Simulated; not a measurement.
Functionals compared on OH on the 1x1 (100) surface of monoclinic ZrO2 (cut with top plane 2 O), one in a 1x1 cell, started at the site 'over Zr at depth 1.1 Å', in the program (plane waves, PAW). The structure was relaxed with PBE; the other rows are single points on it, each with its references at the same level. Cutoff 420 eV (500 eV for r2SCAN). The points keep PBE's geometry, so the relaxation of a polaron and the settling of charge on one site are left out. HSE06 used the coarser mesh 3x3x1.

Host crystal: monoclinic ZrO2, with a band gap (PBE, scalar-relativistic without spin-orbit coupling).

Model: 26-atom slab, 9.4 Å thick at the start under the adsorbate (thin: gaps and levels are the slab's own), 4x4x1 mesh, Fermi-Dirac 0.01 eV, dipole correction, 12 atoms held, the rest relaxed; no symmetry held; spin-polarised, ending with about 1.0 μB a cell; orders that need a larger cell were not tried, no spin-orbit, no U, no dispersion correction. It is one chosen start, not shown to be the lowest state of the adsorbate. These notes are the PBE run's. RPBE: The program's check for a lower electronic state was not made. r2SCAN: The program's check for a lower electronic state was not made. HSE06: The program's check for a lower electronic state was not made. Adsorption energies are against H2O(g) − ½ H2(g). A negative adsorption energy means that the adsorbate is more stable on the surface than in its reference.

A dash marks a value that is undefined for that row or was read on another mesh.

| functional | adsorption energy (eV) | gap of the slab on its k-mesh (eV) | highest filled level below the top vacuum level (eV) | magnetic moment of the cell (μB) |
|---|---|---|---|---|
| PBE | 1.59 | 0.31 | 6.57 | 1.00 |
| RPBE | (withheld) | (withheld) | (withheld) | 1.00 |
| r2SCAN | 1.44 | 0.84 | 6.93 | 1.00 |
| HSE06 | 1.78 | – | – | 1.00 |

Problem. Some entries are withheld; supply them.

Solution. 
- RPBE, adsorption energy (eV): 1.66
- RPBE, gap of the slab on its k-mesh (eV): 0.36
- RPBE, highest filled level below the top vacuum level (eV): 6.47

The program is an electronic-structure code.
